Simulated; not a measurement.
Levels about the gap of amorphous Hf₁₀Si₁₀O₄₀ (60 atoms in a cell of 840 Å³, 5.35 g/cm³; zone centre alone, so wide bands show as single levels with stretches between that a denser mesh fills), at the geometry that PBE relaxed, where it gives 0.1 GPa on a denser mesh. The participation number counts the atoms over which a state spreads; weights are charges in smoothed Voronoi cells. The levels come from a single point, so bond lengths are those of that geometry. Method of the levels: PBE, scalar-relativistic without spin-orbit coupling. Sampling: the zone centre alone; Fermi-Dirac width 0.02 eV; no spin polarisation. At PBE the highest filled level spreads over about 9 of the 60 atoms and those just below it over more, so none is bound to a single atom.

It comes from a melt-quench run on a machine-learned potential (CHGNet), relaxed afterwards by DFT. O atoms were pushed apart under 1.9 Å during the dynamics, to hinder bonds among them. The hot cell started wider than the set density and was brought back towards it in steps. It is the lowest in DFT energy of 2 quenches. It is a model cell: composition and starting density were chosen by hand, and all elements were melted together. No dispersion term was used. Its density started from a set value of 5.40 and ended at 5.35 g/cm³. The simulated quench (nominally 91 K/ps over its main leg) is rapid and tends to freeze in more defects than a deposited or slowly cooled glass has. One small periodic cell is one sample of the glass; other quenches scatter about these values. The volume was free in the relaxation, at fixed shape. Stress components on the final sampling reach 0.8 GPa.

```tsv
E - E(highest filled), eV	filling	participation number	largest on	weight O	weight Hf	weight Si
-0.31	filled	16.6	O, 2 neighbours	0.95	0.03	0.02
-0.26	filled	16.0	O, 2 neighbours	0.95	0.03	0.02
-0.17	filled	18.1	O, 2 neighbours	0.95	0.03	0.02
-0.15	filled	14.0	O, 2 neighbours	0.95	0.03	0.02
-0.06	filled	13.2	O, 2 neighbours	0.96	0.02	0.02
-0.05	filled	11.5	O, 3 neighbours	0.95	0.04	0.01
0.00	filled	9.2	O, 3 neighbours	0.95	0.03	0.02
4.38	empty	21.3	Hf, 6 neighbours	0.52	0.42	0.06
4.55	empty	8.5	Hf, 7 neighbours	0.39	0.59	0.02
4.93	empty	28.5	Hf, 6 neighbours	0.48	0.46	0.06
4.97	empty	9.5	Hf, 6 neighbours	0.35	0.63	0.03
5.05	empty	9.8	Hf, 6 neighbours	0.35	0.62	0.02
5.17	empty	8.9	Hf, 7 neighbours	0.34	0.63	0.02
5.24	empty	13.8	Hf, 5 neighbours	0.36	0.60	0.04
```

Most localised among these is the empty level at +4.55 eV, which still spreads over 8.5 atoms. Its largest part is on a Hf atom, which has 7 neighbours (O 2.07 Å, O 2.08 Å, O 2.14 Å, O 2.15 Å, O 2.25 Å, O 2.31 Å, O 2.49 Å).
